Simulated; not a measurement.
## A computed series for AlN: response to strain

Take AlN in the wurtzite structure (space group P6_3mc, No. 186; a = 3.130 Å, c = 5.017 Å) as the base. Axes: x lies along a and z along c of the hexagonal cell.

Strains are applied to the cell and any free atomic positions relax; under biaxial strain the out-of-plane vector relaxes too; under stress the whole cell relaxes.

Calculations: PBE (PAW; 420 eV plane waves; without spin-orbit coupling), earlier PAW set.

Notes on the quantities. pressure: mean of the normal stresses, compression positive.

```tsv
variant	pressure	electron mass	band gap
base	0.00 GPa	–	4.04 eV
biaxial strain −2.97 %, plane normal [001], relaxed out of plane	___	0.27 mₑ out of plane, 0.33 mₑ in plane (at Γ)	4.41 eV
biaxial strain −0.22 %, plane normal [001], relaxed out of plane	0.66 GPa	0.28 mₑ out of plane, 0.30 mₑ in plane (at Γ)	4.08 eV
biaxial strain +0.66 %, plane normal [001], relaxed out of plane	-1.92 GPa	0.29 mₑ (at Γ)	3.91 eV
isotropic strain −3.19 %	22.77 GPa	–	4.90 eV
isotropic strain +1.17 %	-6.31 GPa	0.27 mₑ along c, 0.28 mₑ across (at Γ)	3.74 eV
uniaxial strain ε_yy = +2.37 %	-4.48 GPa	0.29 mₑ along x, 0.28 mₑ along y, 0.28 mₑ along z (at Γ)	___
uniaxial strain ε_zz = +1.81 %	-3.18 GPa	0.27 mₑ along z, 0.29 mₑ across (at Γ)	___
uniaxial stress, 5 GPa tension along z	–	0.27 mₑ along z, 0.30 mₑ across (at Γ)	4.04 eV
uniaxial stress, 1 GPa tension along z	–	0.28 mₑ along z, 0.30 mₑ across (at Γ)	4.04 eV
```

Problem. Complete the table.

Solution. 
- biaxial strain −2.97 %, plane normal [001], relaxed out of plane, pressure: 9.95 GPa
- uniaxial strain ε_yy = +2.37 %, band gap: 3.78 eV
- uniaxial strain ε_zz = +1.81 %, band gap: 3.96 eV

Effective masses come from finite differences of ±0.01 Å⁻¹. Beyond what the load breaks, stability against distortions was not tested.
